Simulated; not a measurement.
A periodic model of amorphous Si20Al32O88: The frame is taken from the quench, at a set temperature of 300 K (mean kinetic temperature of the stretch 337 K), run with the CHGNet potential and a short-range wall. O atoms were pushed apart under 1.9 Å during the dynamics, to hinder bonds among them. The volume is set by the preparation, not predicted. It is a model cell: composition and starting density were chosen by hand, and all elements were melted together. The stretch lasted under a few ps.

```xyz
140
Lattice="11.8072 0.0000 0.0000 0.0000 11.8072 0.0000 0.0000 0.0000 11.8072" Properties=species:S:1:pos:R:3 pbc="T T T"
Si    11.4187     8.1423     3.5161
Si     9.8606     4.6435     0.2147
Si     7.2855     3.9645    11.7241
Si    11.4612     0.2942    10.5849
Si     9.5411     7.7118     0.1767
Si     6.8261     8.3475     1.2704
Si     5.8773     3.9730     4.2794
Si     9.7271    10.5929     2.9815
Si     1.9975     3.5496     8.9631
Si     7.1590     9.5666     7.7962
Si     0.6965     7.8970    11.6710
Si     6.8252     6.5001     7.6883
Si    11.3321     5.1633     3.5945
Si     8.8304     3.4097     4.1023
Si     3.8856    11.1081     0.6022
Si     7.6919    11.1100     5.0408
Si    11.6460     2.4588     0.6746
Si     2.2152     8.9824     2.0601
Si    11.2758     9.4187     6.4756
Si     3.9821     8.8063     5.1676
Al     0.3778     7.6488     8.4911
Al    11.2176     3.5376     6.1915
Al     9.3410     8.1373     8.8527
Al     2.4676     6.4152     6.6443
Al     4.5610     6.5913     2.5527
Al     0.3280    11.7392     1.8139
Al     5.5119    11.1601    10.0112
Al     4.1014     1.5321     9.3797
Al     3.9236     3.3589     6.8171
Al    10.7833     4.9885     9.2099
Al     5.5809     1.8141     0.5447
Al     4.0263    11.3335     7.0534
Al     4.0662     6.0064     9.3040
Al     1.7275     5.2079     1.3182
Al     2.9706     9.0680    10.6040
Al     4.5420     5.7241     5.5702
Al     4.1214     8.7313     8.3654
Al     1.5055    10.6754     8.2854
Al     2.4518    11.0560     3.9852
Al     8.7642     1.6708     1.7793
Al     7.1406    11.3234     0.9994
Al     5.2824    10.5761     3.1246
Al     1.8327     1.5393     6.2211
Al     3.9857     4.2274     0.3940
Al     2.3658     1.9739     0.0380
Al     8.3645    11.4452     9.7790
Al    11.5875     0.3949     5.0008
Al     8.5989     3.9708     7.2098
Al     6.5337     2.3883     9.1063
Al     5.9553     6.4661    10.9299
Al     4.8412     1.2098     4.6268
Al     7.0503     1.0677     6.9795
O     10.3779     3.9808     7.7663
O      5.9285     6.5792     6.3120
O      6.4671     9.8443     1.8254
O      2.2049     3.9002     0.1577
O      0.9362     8.0624     2.7059
O      7.4556     2.6579     7.5719
O      2.6034     9.5856     4.6929
O      5.4691     2.5481     3.6122
O      6.1383     7.2532     2.3234
O     10.3981     1.6822     1.2890
O      8.8364    11.3140     1.8445
O      3.9624    11.7954     3.7805
O      1.4653     0.4386     4.7385
O     10.6808     6.7432     3.5286
O      8.8934     7.8529    10.5014
O      5.4907     3.9553     5.9099
O      3.1346     4.8762     6.1589
O      5.9810     6.1555     9.1220
O      7.4224     3.0667    10.3945
O      7.2949     5.5485    11.6237
O      5.3944     1.3444    10.5622
O      2.5709     2.2507     9.9490
O      5.2717     0.0798     1.1079
O      7.2350     1.3215     1.0153
O      2.3096    11.7534     7.0503
O      1.1836     6.4896     0.3172
O      4.1122     7.7591    10.0824
O      2.0881     2.7639     7.5351
O      3.3085     7.7953     2.6219
O     11.5811    11.2353     0.1449
O      5.1152     9.1013     4.1652
O      0.2826     1.8869    10.9767
O      2.7785     9.7835     9.0306
O      3.4987     7.2926     5.3889
O     11.1911    10.9694     6.1856
O      8.4957     8.4455     1.2574
O      8.2831     0.5171     5.8690
O      0.0556     4.7181     5.0703
O      3.9543     2.3342     0.7372
O      0.5976     4.1830     9.3796
O      3.6316     7.0890     7.8632
O      8.6314     2.0366     3.4277
O      4.9454     5.3202     3.9383
O      8.7173    10.1753     4.2204
O      0.4590    11.5396     9.3699
O     11.0367     8.4148     0.0807
O      9.8501     6.2031     0.6426
O      7.0975    10.0706     6.3144
O     10.1578     8.7495     7.4125
O      6.4550    11.5336     3.9973
O      4.2951    10.2792    11.0459
O      3.1821     4.5872     8.7929
O      4.8635     2.7441     8.3787
O      0.8400     4.9451     2.7313
O      9.7624     4.4073    10.4765
O      8.6722     3.6477     0.8235
O      0.0398     1.9047     5.9697
O      1.4468    10.5542     2.5817
O     10.9528    11.7594     3.3977
O      5.9132     3.6587     0.6766
O      7.3967     4.3385     4.1579
O     11.5557     8.6562     5.0540
O     11.2714     4.0164     0.7388
O      0.9399     6.5426     7.2844
O      2.6893     0.2436     0.0751
O     10.0669     4.1337     3.2244
O      1.0476     1.6761     1.5779
O      8.4712    10.0194     8.7689
O      7.1756     0.5194     8.7221
O      3.5612     5.3768     1.6863
O      1.2402     8.1018    10.1190
O      5.7796     9.7151     8.8812
O      4.3460     9.6116     6.6471
O      9.8706     0.3803    10.2230
O      4.3686    11.7831     8.7510
O      5.3669     0.5479     6.4202
O      6.1687     8.0659    11.6125
O     10.6883     6.7978     9.0391
O      0.7547     9.2046     7.5688
O      7.0538    10.9457    11.0400
O      8.1025     5.5673     7.5367
O      7.6687     7.8889     7.9063
O      1.8631     9.0091     0.3768
O     10.5252     9.2623     2.7106
O      4.5395     5.4605    10.9619
O      3.7125    10.0030     1.7962
O      9.3945     3.4470     5.7227
O      3.4108     2.0717     5.5893
```

Calculation: PBE, scalar-relativistic without spin-orbit coupling (plane waves to 420 eV, PAW). Sampling: the zone centre alone; Fermi-Dirac width 0.02 eV; no spin polarisation.

### Question
What static pressure (without the ions' kinetic part) does the frame have on this sampling and cutoff?

### Answer
4.21 GPa

### Question
Predict the force on each atom.

### Answer

| atom | Fx | Fy | Fz |
|---|---|---|---|
| Si1 | -1.21 | 1.20 | 1.20 |
| Si2 | 0.22 | 0.54 | 0.74 |
| Si3 | 0.75 | 0.92 | -0.37 |
| Si4 | -1.34 | 0.82 | 1.75 |
| Si5 | -1.35 | 0.63 | -0.69 |
| Si6 | -0.71 | -2.39 | 0.19 |
| Si7 | -1.95 | -0.91 | 0.44 |
| Si8 | -0.87 | 0.41 | 0.84 |
| Si9 | -1.74 | -0.53 | 1.73 |
| Si10 | 0.74 | -1.16 | 3.60 |
| Si11 | 0.91 | -0.59 | -1.19 |
| Si12 | -1.35 | -1.21 | -0.97 |
| Si13 | -0.30 | 0.34 | 0.83 |
| Si14 | 0.91 | 3.84 | 0.83 |
| Si15 | -0.07 | 0.93 | -0.11 |
| Si16 | -1.71 | -1.91 | -0.30 |
| Si17 | -0.18 | -1.12 | 0.61 |
| Si18 | 1.76 | -1.56 | 2.25 |
| Si19 | 0.06 | -1.10 | -0.56 |
| Si20 | -2.36 | 1.59 | -0.03 |
| Al21 | 0.56 | -0.67 | 0.16 |
| Al22 | -1.04 | 1.12 | 0.28 |
| Al23 | -0.31 | -0.41 | -0.09 |
| Al24 | -0.55 | 0.60 | 0.86 |
| Al25 | -0.80 | -0.15 | -0.12 |
| Al26 | -0.23 | 0.80 | -1.48 |
| Al27 | 1.40 | -0.25 | 0.24 |
| Al28 | -1.88 | 1.40 | 0.78 |
| Al29 | -0.22 | -0.22 | -0.14 |
| Al30 | 1.33 | -0.95 | -0.75 |
| Al31 | 0.03 | 0.60 | 0.20 |
| Al32 | 1.09 | 0.67 | 0.55 |
| Al33 | -0.33 | 1.29 | 0.48 |
| Al34 | 0.96 | -0.16 | -0.42 |
| Al35 | -0.20 | -1.97 | 0.76 |
| Al36 | 2.33 | 0.95 | 0.54 |
| Al37 | 0.69 | -0.64 | 0.58 |
| Al38 | -1.23 | 0.86 | -0.18 |
| Al39 | -1.83 | 1.36 | -0.76 |
| Al40 | 0.41 | -0.01 | -1.26 |
| Al41 | 0.23 | -0.69 | -0.44 |
| Al42 | -0.90 | -2.31 | -0.66 |
| Al43 | 0.20 | -0.45 | -0.54 |
| Al44 | 1.03 | -0.50 | 0.46 |
| Al45 | -0.57 | 1.19 | 0.45 |
| Al46 | 0.05 | 0.35 | 0.95 |
| Al47 | -0.85 | -0.47 | 0.95 |
| Al48 | 1.20 | -0.33 | 0.56 |
| Al49 | 0.25 | -0.39 | 0.95 |
| Al50 | 1.58 | 1.39 | 0.79 |
| Al51 | -0.18 | 1.29 | 0.92 |
| Al52 | 0.03 | -1.05 | 0.21 |
| O53 | -0.47 | 0.38 | -0.05 |
| O54 | 0.36 | 0.23 | 1.78 |
| O55 | -0.20 | 1.31 | 0.67 |
| O56 | -0.81 | -0.42 | 0.13 |
| O57 | 1.87 | 0.53 | -1.65 |
| O58 | 0.25 | 1.23 | -0.17 |
| O59 | 0.75 | -1.91 | 1.65 |
| O60 | 0.03 | -0.30 | 0.78 |
| O61 | 0.89 | 0.42 | -1.06 |
| O62 | -0.23 | -0.83 | -0.14 |
| O63 | -0.55 | 1.01 | -0.57 |
| O64 | 1.53 | -0.35 | -0.76 |
| O65 | 0.53 | 0.32 | -0.56 |
| O66 | 0.06 | -2.74 | 0.08 |
| O67 | 0.00 | 0.49 | 0.45 |
| O68 | -0.77 | -0.28 | 0.19 |
| O69 | 0.16 | 0.00 | 0.16 |
| O70 | 0.20 | 0.33 | -2.14 |
| O71 | -0.36 | 0.19 | -0.53 |
| O72 | -0.12 | 0.83 | -0.87 |
| O73 | 0.40 | -0.57 | -0.55 |
| O74 | 0.74 | -0.10 | -0.02 |
| O75 | -1.01 | -0.65 | 0.65 |
| O76 | 0.97 | 0.02 | 0.05 |
| O77 | -0.07 | -0.42 | 0.91 |
| O78 | -0.35 | -0.45 | 0.14 |
| O79 | -1.01 | 1.16 | -0.43 |
| O80 | 0.18 | -0.17 | -0.82 |
| O81 | -0.96 | 0.96 | -0.97 |
| O82 | 0.89 | 0.15 | 1.80 |
| O83 | 1.86 | 1.08 | -1.01 |
| O84 | -0.68 | -0.82 | 0.27 |
| O85 | 1.11 | -0.06 | -1.08 |
| O86 | -0.24 | -1.69 | -0.02 |
| O87 | -0.30 | 1.37 | -0.26 |
| O88 | 0.08 | -0.84 | -0.79 |
| O89 | -0.22 | 0.89 | 0.35 |
| O90 | -0.63 | -0.40 | 1.22 |
| O91 | -0.76 | 1.39 | 0.06 |
| O92 | 0.08 | 0.53 | -0.13 |
| O93 | -0.23 | -0.44 | -0.43 |
| O94 | -0.68 | -1.70 | 0.47 |
| O95 | 0.34 | 0.29 | -1.67 |
| O96 | 0.69 | 0.69 | 0.21 |
| O97 | 1.52 | -0.85 | -1.76 |
| O98 | -1.25 | 0.36 | 0.47 |
| O99 | 0.21 | -0.80 | 0.61 |
| O100 | 0.20 | 0.77 | -1.31 |
| O101 | 0.28 | -0.34 | -0.24 |
| O102 | 1.10 | 1.00 | 1.23 |
| O103 | -0.17 | -0.02 | 0.65 |
| O104 | 0.85 | 1.37 | -0.12 |
| O105 | 0.89 | -0.33 | -0.79 |
| O106 | -0.13 | 0.17 | 0.05 |
| O107 | 0.24 | 0.49 | -1.59 |
| O108 | -0.79 | -0.40 | 0.71 |
| O109 | -0.42 | 0.35 | 0.14 |
| O110 | 0.15 | -0.02 | -0.88 |
| O111 | -0.83 | -0.63 | -1.09 |
| O112 | -0.96 | -1.25 | 0.65 |
| O113 | 3.50 | -0.57 | -0.43 |
| O114 | 0.05 | 0.14 | 0.77 |
| O115 | 0.80 | 0.30 | -0.19 |
| O116 | -0.57 | 0.27 | 0.51 |
| O117 | 0.25 | -1.43 | 0.27 |
| O118 | -0.77 | 0.34 | 0.91 |
| O119 | 0.02 | 0.33 | -0.51 |
| O120 | -0.81 | -0.61 | -0.86 |
| O121 | -0.74 | 0.42 | -0.05 |
| O122 | 0.10 | -0.21 | -0.14 |
| O123 | -0.86 | -0.16 | -1.40 |
| O124 | 1.19 | -1.31 | -2.75 |
| O125 | -0.78 | -0.82 | 1.03 |
| O126 | -0.74 | -0.13 | -0.32 |
| O127 | -0.40 | -0.35 | -0.51 |
| O128 | 0.85 | 0.83 | -1.60 |
| O129 | 0.57 | -0.04 | 0.73 |
| O130 | 0.48 | -0.02 | -0.14 |
| O131 | -0.07 | 0.62 | -0.31 |
| O132 | 1.08 | 0.87 | -0.73 |
| O133 | 0.24 | -1.22 | 0.14 |
| O134 | -0.71 | 2.54 | 0.06 |
| O135 | 0.94 | 0.40 | 0.63 |
| O136 | 0.35 | -0.18 | -0.47 |
| O137 | -1.03 | -1.64 | 0.55 |
| O138 | -0.12 | 0.80 | 0.23 |
| O139 | -0.91 | -0.71 | -2.99 |
| O140 | 1.42 | -0.01 | -0.14 |
(forces in eV/Å)
